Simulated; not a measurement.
## Pressure series in CsPbBr3

Start from CsPbBr$_{3}$ in the cubic perovskite structure (space group Pm-3m, No. 221).

CsPbBr₃ has the cubic space group Pm-3m (No. 221), the cubic perovskite structure, Pearson symbol cP5. Cell: a = 6.003 Å, b = 6.003 Å, c = 6.003 Å, α = 90.00°, β = 90.00°, γ = 90.00°. Cs on 1a has 12 Br at 4.245 Å (cuboctahedral). Pb on 1b has 6 Br at 3.001 Å (octahedral). Br on 3c is coordinated by 2 Pb at 3.001 Å and 4 Cs at 4.245 Å (octahedral). (Neighbours: up to the widest gap in distance over summed covalent radii, below 1.35, at either atom; cation-cation and far metal-metal contacts left out.)

Cell and atoms are relaxed at each pressure.

Calculations: plane-wave PAW DFT at the PBE level (unnamed code 420 eV), without spin-orbit coupling.

Notes on the quantities. enthalpy: H = E + PV relative to the base's energy.

```csv
change,band gap,lattice parameter a,enthalpy
base,1.78 eV,6.003 Å,–
pressure −2 GPa,2.17 eV,6.323 Å,-0.58 eV/atom
pressure −1 GPa,1.97 eV,6.129 Å,-0.28 eV/atom
pressure 1.8 GPa,1.47 eV,5.845 Å,+0.47 eV/atom
pressure 4.2 GPa,1.11 eV,5.697 Å,+1.04 eV/atom
pressure 9 GPa,0.49 eV,5.500 Å,+2.09 eV/atom
pressure 18 GPa,zero,5.269 Å,+3.83 eV/atom
pressure 30 GPa,zero,5.075 Å,+5.90 eV/atom
pressure 45 GPa,zero,[?],+8.22 eV/atom
pressure 60 GPa,zero,4.783 Å,+10.35 eV/atom
```

Task: Fill in the withheld entries from the trend.

Result: 
- pressure 45 GPa, lattice parameter a: 4.908 Å

The mesh was chosen for an insulator and is coarse for the gapless case. Spin-orbit coupling, missing from the scalar runs, can matter with Pb. Load acts through the strain it causes; cell and atoms are relaxed under it. Stability against distortions was not tested. No other phases were tried under pressure. All final runs are without spin polarisation. Many cubic perovskites are stable only at high temperature; tilts and polar distortions were not tested. This is not the structure that CsPbBr3 has at room temperature and ambient pressure. The zero or small gap of CsPbBr3 under pressure 18 GPa, CsPbBr3 under pressure 30 GPa, CsPbBr3 under pressure 45 GPa and CsPbBr3 under pressure 60 GPa can change with the level of theory.
